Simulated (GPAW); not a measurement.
**Predicting one run from its neighbours: the energy against the vacuum, a (111) slab of Ir (cut from a parent of space group no. 225; 3 atoms in the cell)**

```xyz
3
Lattice="2.7017 0.0000 0.0000 1.3509 2.3398 0.0000 0.0000 0.0000 34.4118" Properties=species:S:1:pos:R:3 pbc="T T T"
Ir     1.3509     0.7799    15.0000
Ir     2.7017     1.5598    17.2059
Ir     0.0000     0.0000    19.4118
```

Method: PBE, GPAW PAW datasets PBE (gpaw-data 1.0.1) (plane waves; GPAW).

Base settings: mode = pw; ecut = 550 eV; xc = PBE; kpts = 6 6 1; mesh shift (steps) = 0 0 0; occupations.name = methfessel-paxton; occupations.width = 0.1 eV; occupations.order = 0; nbands = -11; symmetry.symmorphic = false.

The last step of the ladder, which sets the zero, is vacuum between outermost atoms (Å) = 30.0.

The starting cell has typed, rounded lattice constants, without a prior relaxation at this level. The slab is cut from that crystal, and its faces are unrelaxed. Its lattice was rescaled by up to half a per cent. Spin polarisation is off. Without a gap this mesh is coarse (it stands for a supercell whose shortest in-plane vector is 16 Å).

The differences are negative here: closer images bind.

An empirical form: the interaction of two facing surfaces decays exponentially with the gap, by the tails of the wave functions or, on ionic faces, by the in-plane pattern of charges: ln|ΔF| = a + b·d. One k-point is taken across the vacuum.

| vacuum (Å) | size of F less the last step's (meV/atom) | ln of it |
|---|---|---|
| 3.0 | 355.96 | 5.875 |
| 4.0 | 72.55 | 4.284 |
| 5.0 | 12.72 | 2.543 |
| 6.0 | ? | ? |
| 7.0 | 0.59 | -0.528 |

Problem. Fit the line to the 4 rows given and predict the withheld one.

Solution. Means: x̄ = 4.7500, ȳ = 3.0435. Σ(x − x̄)(y − ȳ) = -14.05 and Σ(x − x̄)² = 8.750, so b = -1.605 and a = ȳ − b·x̄ = 10.667; the decay length is 0.62 Å. The largest residual of the fitted rows is 0.099. At x = 6.0 the line gives 1.037, that is 2.82 meV/atom. The run gave 2.59 meV/atom, a miss of 0.23 meV/atom (9 %). The table is a window of a longer ladder. The rows were chosen because the form fits them, the withheld one included, so this shows the method and is no test of the form.

Left out of this page: 7 runs of the series outside the window shown, repeating another row's setting, or not comparable.
